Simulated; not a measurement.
**How the band gap of ScAlMgO4 (R3m, No. 160, 7 atoms in the cell; start mp-1221961) moves with the method**

No measured value is used here.

Question: Put these levels in order of the band gap that they give for ScAlMgO4 (R3m, No. 160, 7 atoms in the cell; start mp-1221961), smallest first: HSE06, dielectric-dependent PBEsol hybrid, r²SCAN, r²SCAN0.

Answer: r²SCAN (5.08 eV), HSE06 (6.09 eV), dielectric-dependent PBEsol hybrid (6.91 eV), r²SCAN0 (7.27 eV)

Computed values are for a static lattice.  The dielectric-dependent PBEsol hybrid took an exact-exchange fraction of 0.270 (1/ε∞ as computed). Values are at the PBEsol cell. Cutoffs and k meshes differ between the levels. The program's density-functional and Hartree–Fock values are scalar-relativistic unless marked +SOC, with PAW data made under PBE.

A start named mp-… is a Materials Project structure, which need not be a measured phase.
